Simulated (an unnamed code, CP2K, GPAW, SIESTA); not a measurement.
## One structure in several programs: SiMo3 (Pm-3n, 8 atoms in the cell)

Self-consistent single point.

```
SiMo3
1.0
    4.81440     0.00000     0.00000
    0.00000     4.81440     0.00000
    0.00000     0.00000     4.81440
Si Mo
2 6
Direct
  0.50000   0.50000   0.50000
  0.00000   0.00000   0.00000
  0.00000   0.50000   0.25000
  0.00000   0.50000   0.75000
  0.25000   0.00000   0.50000
  0.75000   0.00000   0.50000
  0.50000   0.25000   0.00000
  0.50000   0.75000   0.00000
```

Shared settings, as the unnamed code writes them: kpoints.mp_grid.grid = 5 5 5; scf.occupations.method = fermi_dirac; scf.occupations.width = 0.1 eV. Potentials and cutoffs stand in the table.

```csv
code,model,pressure (GPa),cutoff
GPAW,"LDA (Perdew-Wang 92), GPAW PAW datasets LDA (gpaw-data 1.0.1)",1.96,550 eV
unnamed code,"LDA (PW92), default PAW files made with PBE",2.89,420 eV
SIESTA,"LDA PW92, numerical atomic orbitals DZP, PseudoDojo LDA standard norm-conserving potentials (rewritten from UPF to PSML)",5.86,grid 350 Ry
CP2K,"LDA (Pade form), GPW, DZVP-MOLOPT-PBE-GTH basis, GTH-PBE potentials (POTENTIAL_UZH)",8.80,grid 500 Ry
```

On the unnamed code's run: spin polarisation is off.

The spread over the programs that give each value: pressure within 6.84 GPa.

SIESTA and CP2K use small atom-centred bases, whose incompleteness enters pressures, forces and empty levels differently from a plane-wave cutoff. The unnamed code's pressure is given at a fixed set of plane waves, as the other plane-wave codes print theirs. In the pressure, SIESTA (by 3.44) and CP2K (by 6.38) lie more than 1 GPa from the median of the plane-wave programs.

The starting cell comes from a database of computed structures (which also holds hypothetical and non-ambient phases and stackings), without a prior relaxation at this level. Its lattice was rescaled by a random factor within 2.5 % of one.

Left out of this page: ABINIT (with a known weakness of the program).

Keys are those of the unnamed code.
